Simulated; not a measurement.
H_O (monoclinic HfO2 host)

Level of theory: PBE, PAW (plane waves to 420 eV). A 2×2×2 supercell of 96 sites was used; the energies come from a 2×2×2 shifted sampling of its zone. Site at the start: the O(2,4-fold) site. Charged cells carry a point-charge image correction with potential alignment at far atoms. Dielectric constants: PBE linear response of the host. Host gap at this level: 4.04 eV. A cell of this size leaves errors of a few tenths of an eV. The semilocal functional narrows the gap, so deep levels can fall outside it. Spin–orbit coupling is left out, which matters for these heavy elements. Each state is the lowest found from its start.

Formation energies E_f are given with the Fermi level at the valence-band maximum. Chemical conditions: Hf-rich (Δμ(O) = -5.19 eV, Δμ(H) = -0.71 eV, bounded by HfH2 (I4/mmm); only phases computed here count, gases as isolated molecules at 0 K); O-rich (Δμ(O) = 0.00 eV, Δμ(H) = -1.25 eV, bounded by H2O molecule; only phases computed here count, gases as isolated molecules at 0 K). Reference phases: H: H2 molecule in a box, O: O2 molecule in a box.

```csv
charge,moment (μB),point group,largest move off a lattice site (Å),image correction with alignment (eV),"E_f, Hf-rich (eV)","E_f, O-rich (eV)"
+1,not spin-polarised,C1,0.13,0.03,-2.17,3.57
0,1.0,C1,0.12,0.00,1.58,7.32
−1,not spin-polarised,C1,0.24,0.14,5.51,11.25
```

Point groups are those of the whole cell at tolerances of 0.03 and 0.1 Å ("near" where only the looser one holds); none is given for unsettled states.

Transition levels above the valence-band maximum: ε(+1/0) = 3.75 eV; ε(0/−1) = 3.93 eV. Both lie so close to the conduction band (host gap 4.04 eV) that, within the error of this cell, it stays open whether the neutral and negative states are bound in the gap or H_O is a shallow donor.

Flagged in the runs: a host whose relaxation on this sampling wasn't shown to rest, a strain field that reaches the edge of the cell.

All states together cost roughly 8 core-hours.
